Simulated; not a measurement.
WTe₂ (P-3m1, No. 164, 12 atoms in the cell; start mp-1028586; a measured phase of this formula has another space group; this cell holds a film of four trigonal-prismatic layers with vacuum along c, not a bulk crystal) was calculated with LDA (plane waves, PAW).

Run with plane-wave cutoff 520 eV, 12×12×1 k mesh (along the axes of the cell as run), Fermi–Dirac smearing 0.01 eV, no spin polarisation, scalar-relativistic PAW data made under PBE.

Cell (relaxed at this level):

Space group P-3m1 (No. 164); a = b = 3.4744 Å, c = 37.2308 Å, α = β = 90.00°, γ = 120.00°

```
atom  site  symmetry       x       y       z
----  ----  --------  ------  ------  ------
Te      2d       3m.  0.6667  0.3333  0.0444
Te      2d       3m.  0.3333  0.6667  0.3266
Te      2d       3m.  0.3333  0.6667  0.2298
Te      2d       3m.  0.6667  0.3333  0.1413
W       2d       3m.  0.6667  0.3333  0.2783
W       2d       3m.  0.3333  0.6667  0.0928
```

Task: Predict the band gap, smallest direct gap on the k points sampled and direct gap at Γ.

Result: 
* **band gap**: 0.85 eV
* **smallest direct gap on the k points sampled**: 1.13 eV
* **direct gap at Γ**: 3.13 eV

Spin–orbit coupling is not included; with these elements it can move the gap by several tenths of an eV or more.

Computed values are for the static lattice.

The result took around 2.4 core-minutes (rough).

A start named mp-… is a Materials Project structure, which need not be a measured phase.
